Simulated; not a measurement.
We consider MnN (P6₃mc, No. 186; start mp-999517), described by PBEsol (PAW).

Numerical settings: plane-wave cutoff 520 eV, 24×24×12 k mesh (along the axes of the cell as run), Fermi–Dirac smearing 0.05 eV, ferromagnetic order (both Mn moments parallel), scalar-relativistic PAW data made under PBE.

Cell (relaxed with PBEsol):

```yaml
crystal:
  lattice:
    - [2.90957, 0.00000, 0.00000]
    - [-1.45478, 2.51976, 0.00000]
    - [0.00000, 0.00000, 5.17076]
  atoms:
    - { symbol: Mn, position: [0.66667, 0.33333, 0.98813] }
    - { symbol: Mn, position: [0.33333, 0.66667, 0.48813] }
    - { symbol: N, position: [0.66667, 0.33333, 0.63387] }
    - { symbol: N, position: [0.33333, 0.66667, 0.13387] }
```

Question: What does this level give for the magnetic moment (largest site, within a sphere)?

Answer: 
- magnetic moment (largest site, within a sphere): 1.05 μB

The run finds no gap.

Note: the ferromagnetic order was assumed, not searched for or taken from measurement. The known phase of MnN is a tetragonally distorted rock salt and antiferromagnetic, unlike this wurtzite-type cell.

Moments are spin moments.

Cost on a shared machine: about 110 core-seconds (a rough figure).

A start named mp-… is a Materials Project structure, which can be a computed phase never made.
